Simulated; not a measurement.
Starting geometry of a relaxation of a model of amorphous C96, as a machine-learned potential (CHGNet) and a short ab initio anneal left it, thermal displacements included (the thermostat lags, so the frame can be far hotter than the set 300 K). It is a model cell: composition and starting density were chosen by hand, and all elements were melted together.

```xyz
96
Lattice="9.7340 0.0000 0.0000 0.0000 9.7340 0.0000 0.0000 0.0000 9.7340" Properties=species:S:1:pos:R:3 pbc="T T T"
C      7.0119     4.3240     8.9824
C      0.2892     8.9902     5.1378
C      1.9842     5.6864     1.5482
C      9.6222     7.9784     1.2601
C      6.3004     7.3271     3.4853
C      7.3226     9.0627     9.2127
C      7.5945     6.0476     6.6256
C      0.5172     8.4193     8.6732
C      0.4405     3.9423     2.8626
C      3.8517     7.8201     7.3100
C      7.1398     1.5394     4.7734
C      2.5945     4.4206     2.0207
C      7.5297     2.6915     5.8088
C      8.2017     4.2131     1.5380
C      6.9507     4.7552     4.6305
C      8.3720     5.0274     7.3708
C      4.2438     9.6299     1.4123
C      5.0050     1.3565     5.0910
C      7.6556     9.4203     2.3611
C      7.2449     6.0303     5.2236
C      3.3501     2.0467     6.5972
C      5.4159     3.1219     6.9450
C      0.3025     9.0153     7.4603
C      1.1828     8.6920     6.3968
C      6.5522     6.7153     7.5307
C      7.5049     3.6034     0.3501
C      1.5876     7.1028     6.7571
C      7.0038     6.8758     9.6383
C      2.3698     9.5625     6.2338
C      0.9710     3.8162     7.9791
C      2.8510     9.3719     1.6773
C      2.2371     4.1865     7.6375
C      1.9912     2.6990     3.8981
C      4.8295     8.6177     4.5227
C      5.1479     5.0177     1.1390
C      5.9986     1.7763     3.9255
C      0.1460     6.9024     0.4791
C      5.3878     7.5828     5.5276
C      7.4321     3.9320     7.5759
C      0.0495     8.8938     0.1790
C      5.2429     7.3819     6.8990
C      4.7065     9.7243     5.2914
C      7.6631     8.6080     1.1663
C      0.7657     0.5390     0.3339
C      8.1755     0.5612     4.6211
C      9.7043     8.6412     3.8026
C      5.1677     1.9605     1.0169
C      8.3526     3.4861     4.9359
C      5.4759     8.6058     3.4042
C      8.5725     9.6389     3.4216
C      1.8290     3.6835     3.0040
C      9.6296     4.5234     1.5644
C      8.9249     0.0218     7.1553
C      9.0322     0.1521     5.7004
C      1.9321     0.6117     0.8768
C      6.2199     6.8537     4.7396
C      6.7541     3.0600     6.8343
C      9.0848     3.6332     3.7544
C      7.1843     7.3031     1.2771
C      8.5380     1.5512     9.1312
C      0.6318     6.3676     7.8680
C      6.5148     4.2890     3.2161
C      4.1832     4.9791     8.5263
C      0.6643     8.2696     2.5523
C      3.6062     9.1724     6.6155
C      0.6997     7.0889     8.9294
C      6.5192     1.4807     1.0969
C      1.8076     1.8839     4.7463
C      6.4935     0.4578     1.9831
C      2.5673     2.4108     9.0037
C      4.5249     3.6086     7.7905
C      7.0905     7.7623     8.6222
C      7.5791     2.2452     0.3496
C      4.0363     4.3974     1.9148
C      2.1829     8.2335     2.3911
C      5.3330     9.5105     2.2900
C      4.6264     2.0356     6.2051
C      3.0253     5.4893     8.0010
C      2.8217     6.7800     7.2240
C      0.5659     5.6605     1.1863
C      8.2156     0.4316     8.3628
C      2.9047     1.5914     0.3250
C      9.7111     4.9830     7.8950
C      2.5223     6.9271     2.0361
C      7.9020     3.8482     2.8179
C      5.7175     2.8967     3.1079
C      6.1735     5.2911     2.2537
C      5.1225     5.3031     9.5405
C      4.2321     1.1055     0.6949
C      2.3569     1.2227     5.9388
C      3.1431     3.0906     7.9050
C      6.4163     5.7407     9.0288
C      6.6615     6.6628     2.3852
C      1.0694     2.7414     8.8451
C      0.2246     1.6608     9.4276
C      4.6100     2.9331     1.9850
```

The numbers are results of PBE-D3(BJ), scalar-relativistic without spin-orbit coupling (plane waves to 420 eV, PAW), not measurements. Sampling: one k-point at (1/4, 1/4, 1/4); Fermi-Dirac width 0.05 eV; no spin polarisation. One k-point is coarse where levels lie close to the Fermi energy, as here: forces can move by some tenths of an eV/Å on a denser mesh. The cell may change its volume, not its shape.

Cut-offs for bonds: C-C 1.76 Å.

Question: What does the relaxation do?

Answer: The energy falls by 231 meV/atom in 12 steps, and the largest force component goes from 8.07 to 0.024 eV/Å. Self-consistency was reached. The volume changes by +0.9 %, to 930.5 Å³ (the energy change holds a step of up to some meV/atom where a fresh plane-wave basis is taken at the new cell). Stress components of up to 4.1 GPa stay. Mean coordination at one set of cut-offs (metal atoms count anions alone where O, N, F or Cl are present): C 2.94 to 3.02. A later run seeded with moments kept them and lay lower, so this end isn't the lowest state found.

Question: Which 12 atoms move most, and how (Å, apart from the cell's own change and a common shift)?

Answer: 
```csv
atom,dx,dy,dz
C15,0.44,-0.09,-0.12
C12,0.13,0.14,0.40
C3,0.10,0.11,0.41
C4,0.39,0.02,-0.04
C96,0.18,0.20,0.27
C58,-0.13,-0.23,-0.24
C17,-0.16,0.22,0.20
C47,-0.02,0.28,0.20
C83,0.05,0.00,-0.32
C86,-0.05,0.15,0.29
C89,-0.13,0.25,0.16
C36,-0.17,0.10,0.25
```
